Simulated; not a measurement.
**TMA and H2O on Si(111):H with one OH**

Model: Si(111) 1x1 surface, 6 top atoms, 3 bilayers, bottom bilayer H-capped and fixed, every top atom capped by H; cell 11.5 x 6.6 Å; one H replaced by OH; about 7 Å thick over the host's atoms, 18 atoms held. Method: PBE-D3(BJ) (plane waves to 420 eV, PAW). Sampling: 1x2x1 k points. The slab states were run without spin polarisation. Slab thickness, cell and mesh are as stated and are not converged limits. Barriers come from a climbing-image nudged elastic band between relaxed ends, or a saddle search from its top (force threshold 0.05 eV/Å), without zero-point or thermal terms. A partial Hessian shows a single imaginary mode at each top, within the atoms moved. The ends were relaxed from one prepared geometry each.

```csv
step,adsorption (eV),barrier (eV),reaction energy (eV),product desorption (eV),outcome
"H2O attacks the fragment of TMA (twice exchanged) and alkane forms, starting from the surface left by an earlier step (the surface fragment of TMA exchanges a second ligand with a neighbouring Si-H group), after CH4 has left",-,0.88,-0.34,0.14,single barrier
TMA exchanges a ligand with a surface O-H group and alkane forms,-0.83,0.18,-1.33,0.24,single barrier
```

Sign convention: final minus initial. Adsorption energies are against the free molecule and the surface state that the step starts from.

Here TMA is trimethylaluminium monomer, Al(CH3)3.
